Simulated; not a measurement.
Take Mg in the hcp (Mg type) structure (space group P6_3/mmc, No. 194; a = 3.173 Å, c = 5.183 Å) as the base.

Calculations: r2SCAN (PAW, no spin-orbit coupling).

For the base:

```
Item                   Value
-------------------  -------
Lattice parameter a  3.173 Å
c/a ratio              1.633
Band gap                zero
```

It is then changed as follows: Ba takes the place of Mg on all its sites, then cell and atoms are relaxed.

Q: How does this affect the lattice parameter a, c/a ratio and band gap?

A: The lattice parameter a rises by 1.346 Å (3.173 Å → 4.519 Å); the c/a ratio shows no change beyond the k-mesh error (1.633 and 1.657 as computed); the band gap is still zero.

The c/a ratio is sensitive to the k-mesh: Mg relaxes to a = 3.189 Å, c = 5.123 Å on a 12 × 12 × 6 mesh, against 3.173 Å and 5.183 Å on the 17 × 17 × 9 mesh used here.

Stability against distortions was not tested. At ambient pressure Ba is bcc; its hcp phase is known under high pressure, whereas the cell here is relaxed at zero pressure.
